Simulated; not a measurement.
**BaTiO3 under a change: uniaxial stress, 3 GPa compression along z**

The parent structure is BaTiO3 (space group P4mm, No. 99; a = 3.972 Å, c = 4.113 Å). Axes: x, y, z lie along a, b, c of the conventional cell.

Modification: uniaxial stress, 3 GPa compression along z, with the cell and atoms free to relax against it.

Level of theory: r2SCAN, spin-orbit coupling left out. Γ-centred 8×8×8 mesh, Fermi–Dirac width 0.05 eV.

The relaxation keeps the starting symmetry, P4mm (No. 99), with the polar axis along z, and the shortest interatomic distance rises by 0.0265 Å (1.821 Å → 1.848 Å). The energy grows by 3.1 meV/atom and the band gap is nearly the same (2.23 eV against 2.22 eV). The gap character is still indirect, A → Γ and the smallest direct gap decreases by 0.187 eV, from 2.70 eV to 2.52 eV. The width of the top valence band falls by 0.20 eV (1.30 eV → 1.10 eV) and the strain response (xx, yy, zz) amounts to (+0.62, +0.62, −2.78) %. The secant Young's modulus along z is 110 GPa and the mean lateral Poisson ratio comes out as 0.22.

Lower symmetries were not tried: compression along the polar axis favours turning the polarisation into the plane, and at low temperature BaTiO3 is rhombohedral, so these values describe the tetragonal phase held with its polarisation along z. The final runs are not spin-polarised.
